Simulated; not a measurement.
For CaO (Fm-3m, No. 225, 8 atoms in the cell; start mp-1079707), PBE-D3(BJ) (plane waves, PAW) gives:

* **lattice constant a**: 4.783 Å
* **cohesive energy**: 5.73 eV/atom

Question: What does r²SCAN+rVV10 (plane waves, PAW) give for the same quantities?

Answer: 
- lattice constant a: 4.780 Å (decreases by 0.1 %)
- cohesive energy: 5.81 eV/atom (increases by 0.08 eV/atom)

Changes are worked out from the printed values.

Unless a cell is named, each level is at its own relaxed cell (PBE-D3(BJ) 13.68, r²SCAN+rVV10 13.65 Å³/atom).

The start is a much more open structure (23.26 Å³/atom), which collapsed on relaxation into rocksalt, the stable phase of CaO, at both levels. The values are those of rocksalt. The program's density-functional and Hartree–Fock values are scalar-relativistic unless marked +SOC, with PAW data made under PBE.

A start named mp-… is a Materials Project structure, which need not be a measured phase.

The program is a first-principles code.
